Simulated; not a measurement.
**PbI2, response to strain**

Base system: PbI$_{2}$ in the CdI2 type structure (space group P-3m1, No. 164; a = 4.560 Å, c = 7.056 Å).

Strains are applied to the cell and any free atomic positions relax.

Calculations: r2SCAN+rVV10, no spin-orbit coupling, earlier PAW set.

Computed cases, in order: isotropic strain −5.83 %; isotropic strain −0.68 %; the unstrained base; isotropic strain +4.78 %.

**Question.** Between which two neighbouring cases does the gap turn between direct and indirect?

**Answer.** Between the unstrained base (2.59 eV, direct at A) and isotropic strain +4.78 % (2.57 eV, indirect, H → A). The whole series: isotropic strain −5.83 %: 2.24 eV, direct at A; isotropic strain −0.68 %: 2.55 eV, direct at A; the unstrained base: 2.59 eV, direct at A; isotropic strain +4.78 %: 2.57 eV, indirect, H → A.

With I and Pb present, leaving out spin-orbit coupling can change the band edges. No phonon test of stability was made.
